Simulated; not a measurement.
A thermal frame of free sheet of monolayer 1T HfS2, cell Hf16S32, with vacuum along z, from MD with PBE at 540 K. These are PBE (plane waves, PAW) values and carry that method's errors.

- plane-wave cutoff: 420 eV
- k-points: Γ only
- Fermi-Dirac width: 0.050 eV
- spin: not polarised; no spin-orbit coupling

A check of the k-sampling: on the last frame of the same run a denser mesh moved the PBE forces by 0.055 eV/Å rms and the free energy by -20 meV/atom.

```xyz
48
Lattice="14.6063 0.0000 0.0000 -7.3031 12.6494 0.0000 0.0000 0.0000 15.8927" Properties=species:S:1:pos:R:3:forces:R:3 pbc="T T T"
S    -0.1782    1.9398    9.5519   0.631  -0.396  -0.498
S     1.6754    1.0554    6.3197   0.334  -1.038   0.684
Hf   -0.0714   -0.3263    7.7751  -0.355   0.670   1.292
S    -2.0164    5.0961    9.5526  -0.141   0.041   0.297
S    -0.1761    4.0760    6.8151   0.477   0.320  -0.628
Hf   -2.0413    3.0448    8.1254   0.349  -0.544   0.501
S    -3.6802    8.4353    9.5207  -0.775  -0.567  -0.388
S    -1.7967    7.1161    6.7741   0.377   0.237  -0.619
Hf   -3.7382    6.1872    7.8747   0.271  -0.646   1.442
S    -5.5274   11.4182    9.4520   0.030   0.011  -1.314
S    -3.7161   10.1838    6.4662  -0.215   0.229  -0.304
Hf   -5.5283    9.2556    8.0139   0.709  -0.042   0.023
S     3.5624    1.6372    9.3368   0.067   0.528   0.073
S     5.4749    0.8513    6.5294  -0.234   0.207  -0.493
Hf    3.4402   -0.3074    7.6947   0.140   0.792   0.470
S     1.9149    4.9925    9.6060  -0.584  -0.113   0.192
S     3.5733    3.9448    6.6893   0.253   0.321   0.142
Hf    1.5650    2.8647    8.0556   0.167   0.115   0.625
S    -0.2232    8.2730    9.6409   0.411   0.141   0.541
S     1.5955    7.1992    6.8349   0.474  -1.172  -0.779
Hf    0.0003    6.1516    8.4318  -0.648  -0.762  -0.173
S    -1.9084   11.4975    9.2859  -0.633  -0.407   0.548
S    -0.0832   10.1445    6.5879   0.511   0.644  -0.291
Hf   -1.8791    9.3109    8.0230  -0.341  -0.502   0.164
S     7.2716    1.6384    9.5907  -0.162   0.957  -0.947
S     9.2479    0.9306    6.5099  -0.653  -0.437   0.323
Hf    7.1639   -0.3812    7.8824   1.248   0.264  -0.054
S     5.3483    5.1052    9.4780   0.809  -0.982   1.170
S     7.3866    3.9256    6.6851  -0.859   0.405   0.079
Hf    5.4130    2.8192    8.0954  -0.216  -0.296   0.076
S     3.6878    8.3077    9.5872   0.631  -0.837   0.178
S     5.3797    7.0426    6.4548   0.128   0.126   1.109
Hf    3.6199    6.0101    8.1222  -0.669   0.378  -1.446
S     1.7544   11.2948    9.4903  -0.112   0.626  -0.388
S     3.4086    9.9918    6.6273   0.678   0.962  -0.550
Hf    1.8292    9.0931    8.2767  -0.640   1.062   0.434
S    10.8769    1.7361    9.4999  -0.101   0.110  -0.237
S    12.7640    0.8580    6.6806  -0.830   0.295  -0.768
Hf   10.8500   -0.4274    7.9216  -0.012   0.654   0.231
S     9.1234    5.1543    9.7284  -0.247  -0.339  -1.281
S    10.9087    4.0846    6.5609  -0.339  -0.319   0.350
Hf    9.0163    2.8347    8.1321   0.518  -0.458   0.763
S     7.3413    8.1418    9.3689  -0.725   0.737   0.659
S     9.1206    7.1233    6.5277  -0.971   0.382   0.131
Hf    7.2860    5.9741    8.2644   0.879  -0.336  -1.124
S     5.4458   11.3336    9.2904   0.341  -0.278   0.090
S     7.1754   10.3330    6.4419   0.408  -0.841  -0.248
Hf    5.4536    9.1032    7.8931  -0.378   0.097  -0.054
```

| Item | Result |
|---|---|
| free energy on this k-sampling (the code's own zero, frozen cores included) | -280479.1 eV |
| rms force component | 0.587 eV/Å |
| largest force | 1.73 eV/Å on atom 28 |
| Kohn-Sham gap at the supercell's Γ point | 1.25 eV |
